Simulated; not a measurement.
## Alloy series in GaN

The parent structure is GaN in the rock salt structure (space group Fm-3m, No. 225).

```
GaN
1.0
    0.00000     2.10973     2.10973
    2.10973     0.00000     2.10973
    2.10973     2.10973     0.00000
Ga N
1 1
Cartesian
  0.00000   0.00000   0.00000
  2.10973   2.10973   2.10973
```

The other end (x = 1) is GaB in the rock salt structure (space group Fm-3m, No. 225; a hypothetical phase, not in the database extracts checked): 11.68 Å³/atom, gap zero; this end may not be an ambient phase.

B replaces a fraction x of N; each row is one arrangement (x, atoms in the cell, starting space group), with cell and atoms relaxed within that symmetry. In the x = 0.5 cell, symmetry fixes all atoms on their ideal sites, so only the cell's lengths could relax.

Method: Kohn–Sham DFT with the PBEsol functional, run with PAW and 420 eV plane waves, no spin-orbit coupling.

Notes on the quantities. deviation of the volume from the linear: Vegard-type) interpolation; mixing energy: to 0.01 eV only: unlike meshes or grids; against an end that may be hypothetical.

| change | deviation of the volume from the linear | mixing energy | shortest interatomic distance |
|---|---|---|---|
| base | – | – | 2.110 Å |
| x(B) = 0.25, 8 atoms, P4/mmm | +1.0 % | +0.11 eV/atom | 2.033 Å |
| x(B) = 0.333, 6 atoms, P-3m1 | +0.2 % | +0.04 eV/atom | 2.102 Å |
| x(B) = 0.5, 4 atoms, P4/mmm | +1.1 % | [?] | [?] |
| x(B) = 0.75, 8 atoms, C2/m | +0.7 % | +0.07 eV/atom | 2.113 Å |
| x(B) = 0.75, 8 atoms, Cmmm | +1.0 % | +0.07 eV/atom | 2.102 Å |

### Question
What belongs in the blanks?

### Answer

- x(B) = 0.5, 4 atoms, P4/mmm, mixing energy: +0.18 eV/atom
- x(B) = 0.5, 4 atoms, P4/mmm, shortest interatomic distance: 2.189 Å

These are small ordered cells, not random alloys; other orderings at the same x differ. Whether these cells are dynamically stable was not tested. All final runs are without spin polarisation. Ga4B3N has a high density of states at the Fermi level and may be magnetic at this level. This is not the structure that GaN has at room temperature and ambient pressure.
